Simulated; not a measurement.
HfC, response to strain

Start from HfC in the rock salt structure (space group Fm-3m, No. 225; a = 4.651 Å; relaxed with 0.1 eV smearing). Axes: x, y, z lie along the cube axes.

Strains are applied to the cell and any free atomic positions relax.

The values are results of DFT with PBE, PAW potentials and a 420 eV plane-wave cutoff, no spin-orbit coupling, not measurements.

Candidates:
(a) tensor shear ε_xy = +1.14 %
(b) tensor shear ε_xy = +2.00 %
(c) tensor shear ε_xy = +0.57 %
(d) tensor shear ε_xy = +0.86 %
(e) tensor shear ε_xy = +1.71 %

Notes on the quantities. energy relative to the base: free energy F.

Q: Order them by energy relative to the base, highest first.

A: (b) tensor shear ε_xy = +2.00 % (+11 meV/atom), (e) tensor shear ε_xy = +1.71 % (+7.9 meV/atom), (a) tensor shear ε_xy = +1.14 % (+3.5 meV/atom), (d) tensor shear ε_xy = +0.86 % (+2.0 meV/atom), (c) tensor shear ε_xy = +0.57 % (+0.9 meV/atom)

Stability against distortions was not tested. All final runs are without spin polarisation.
